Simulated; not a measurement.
Consider In$_{3}$Ru (space group P4_2/mnm, No. 136; a = 6.983 Å, c = 7.234 Å; a cell from a computed database, its experimental status unchecked). Axes: x, y, z lie along a, b, c of the conventional cell.

Structures relaxed with PBEsol, scalar-relativistic without spin-orbit coupling.

Base:

Simulated powder pattern, Cu Kα1, λ = 1.54056 Å (kinematic, ideal powder, no thermal factors, no anomalous dispersion; the 10 strongest lines at most, above 2 %, up to 2θ = 90°):

```
2θ (°)  I/Imax (%)    hkl
------  ----------  -----
17.64           26  (101)
28.56           16  (210)
30.61           33  (112)
35.71           26  (202)
38.04          100  (212)
40.83           56  (310)
50.42           16  (004)
60.29           14  (412)
66.81           24  (314)
78.25           16  (522)
```

Now apply this change: uniaxial stress, 3 GPa tension along x; all other stress components relax to zero.

Predict the new powder pattern.


Simulated powder pattern, Cu Kα1, λ = 1.54056 Å (kinematic, ideal powder, no thermal factors, no anomalous dispersion; the 10 strongest lines at most, above 2 %, up to 2θ = 90°):

```csv
2θ (°),I/Imax (%),hkl
17.52,25,(101)
17.78,25,(011)
30.75,65,(112)
35.46,25,(202)
37.82,100,(212)
38.20,99,(122)
39.90,60,(310)
40.88,64,(130)
51.06,31,(004)
66.70,24,(314)
```

The indices refer to the base's conventional cell; one index is shown for lines that coincide. The space group is now Pnnm (No. 58).

Load acts through the strain it causes; cell and atoms are relaxed under it. Beyond what the load breaks, stability against distortions was not tested.
